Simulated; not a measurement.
Take CdO in the rock salt structure (space group Fm-3m, No. 225; a = 4.7082 Å) as the base.

Structures relaxed with the program, r2SCAN, PAW, cutoff 500 eV, without spin-orbit coupling, earlier PAW set.

Base:

Simulated powder pattern, Cu Kα1, λ = 1.54056 Å (kinematic, ideal powder, no thermal factors, no anomalous dispersion; the 8 strongest lines at most, above 2 %, up to 2θ = 90°):

```tsv
2θ (°)	I/Imax (%)	hkl
32.92	100	(111)
38.20	89	(200)
55.13	57	(220)
65.72	41	(311)
69.05	18	(222)
81.75	8.5	(400)
```

Now apply this change: every O is replaced by Se, then cell and atoms are relaxed.

Q: Where do the lines fall after the change?

A: 
Simulated powder pattern, Cu Kα1, λ = 1.54056 Å (kinematic, ideal powder, no thermal factors, no anomalous dispersion; the 8 strongest lines at most, above 2 %, up to 2θ = 90°):

```tsv
2θ (°)	I/Imax (%)	hkl
27.14	6.3	(111)
31.44	100	(200)
45.06	72	(220)
53.40	2.7	(311)
55.97	25	(222)
65.62	11	(400)
74.58	31	(420)
83.16	23	(422)
```

The indices refer to each structure's own conventional cell; one index is shown for lines that coincide.

Whether these cells are dynamically stable was not tested. For CdSe in this form, whether it has been made was not checked. The final runs are not spin-polarised. This is not the structure that CdSe has at room temperature and ambient pressure.
